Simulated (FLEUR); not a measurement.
**Several settings converged on Eu (Im-3m, 1 atom in the cell)**

```yaml
crystal:
  lattice:
    - [-2.27855, 2.27855, 2.27855]
    - [2.27855, -2.27855, 2.27855]
    - [2.27855, 2.27855, -2.27855]
  atoms:
    - { symbol: Eu, position: [0.00000, 0.00000, 0.00000], spin: 7.0 }
```
(The spins are starting values, not results.)

Base method: PBE, all-electron FLAPW (FLEUR), scalar-relativistic valence run with FLEUR.

Base settings: Kmax = 3.8 1/bohr; GmaxXC = 13.3 1/bohr; xcFunctional = pbe; jspins = 2; l_soc = F; mode = hist; fermiSmearingEnergy = 0.00367493 Htr; mesh (inpgen div1-3) = 5 5 5; inpgen gamma flag = false; Gmax = 13.3 1/bohr.

Core times come from one kind of shared machine, to one figure; runs under 30 s give none.

**Shifted k-point meshes**

Only quantities that move along the ladder and can be compared are tabulated.

| kpt_div | free energy less the last step's (meV/atom) | net moment (μB/atom) | core time / last (rough) |
|---|---|---|---|
| 2 2 2 | 5.69 | 7.500 | – |
| 6 6 6 | 6.35 | 7.363 | – |
| 10 10 10 | 0.05 | 7.359 | 0.2 |
| 16 16 16 | 0.00 | 7.371 | 0.6 |
| 18 18 18 | 0.02 | 7.368 | 0.8 |
| 22 22 22 | 0.00 | 7.368 | 1 |

Coarsest kpt_div that holds the net moment within 0.02 μB/atom of the last step, with all finer ones: 6 6 6; the step before is off by 0.13 μB/atom.

Coarsest kpt_div that holds the free energy within 0.5 meV/atom of the last step, with all finer ones: 10 10 10, at about 0.2 of the last step's time; the step before is off by 6.4 meV/atom.

Two neighbours can agree and both be off: 2 2 2 and 6 6 6 differ by 0.66 meV/atom in the free energy, yet lie 5.69 and 6.35 meV/atom from the last step.

**The k-point mesh at a smearing width of 0.3 eV**

In this ladder: fermiSmearingEnergy = 0.0110248 Htr. Moved along: kpt_gamma.

Only quantities that move along the ladder and can be compared are tabulated.

```tsv
kpt_div	free energy less the last step's (meV/atom)	net moment (μB/atom)	core time / last (rough)
4 4 4	-4.31	7.319	–
6 6 6	-0.19	7.359	–
9 9 9	0.03	7.358	0.3
14 14 14	0.05	7.358	0.8
16 16 16	0.00	7.358	1
```

Coarsest kpt_div that holds the net moment within 0.02 μB/atom of the last step, with all finer ones: 6 6 6; the step before is off by 0.040 μB/atom.

Coarsest kpt_div that holds the free energy within 0.5 meV/atom of the last step, with all finer ones: 6 6 6; the step before is off by 4.3 meV/atom.

**The mesh under tetrahedron occupations**

In this ladder: mode = tetra; fermiSmearingEnergy = 0.0001 Htr; kpt_gamma = true.

Only quantities that move along the ladder and can be compared are tabulated.

| kpt_div | free energy less the last step's (meV/atom) | net moment (μB/atom) |
|---|---|---|
| 4 4 4 | 36.43 | 7.108 |
| 5 5 5 | 22.93 | 7.122 |
| 7 7 7 | 19.44 | 7.181 |
| 10 10 10 | 9.68 | 7.240 |
| 15 15 15 | 2.50 | 7.270 |
| 19 19 19 | 0.00 | 7.276 |

The last step is not converged here: the free energy still falls by 2.50 meV/atom on the way to it, and its moment of 7.276 μB/atom lies below the 7.368 μB/atom of the finest shifted mesh with smearing. The steps named below are therefore close to the last step only, not to the limit of a dense mesh.

Coarsest kpt_div that holds the free energy within 5 meV/atom of the last step, with all finer ones: 15 15 15; the step before is off by 9.7 meV/atom.

Coarsest kpt_div that holds the net moment within 0.05 μB/atom of the last step, with all finer ones: 10 10 10; the step before is off by 0.095 μB/atom.

On the base run: the starting cell has typed, rounded lattice constants, without a prior relaxation at this level. Its lattice was rescaled by up to half a per cent. With one magnetic atom in the cell only a parallel order is possible. With U or open f shells several self-consistent states can exist. The f electrons are in the valence without U or exact exchange, which can misplace them near the Fermi level. Spin-orbit terms, which matter for f shells, are left out. Values depend on the basis (sphere radii, cutoffs, local orbitals), which need not be converged.
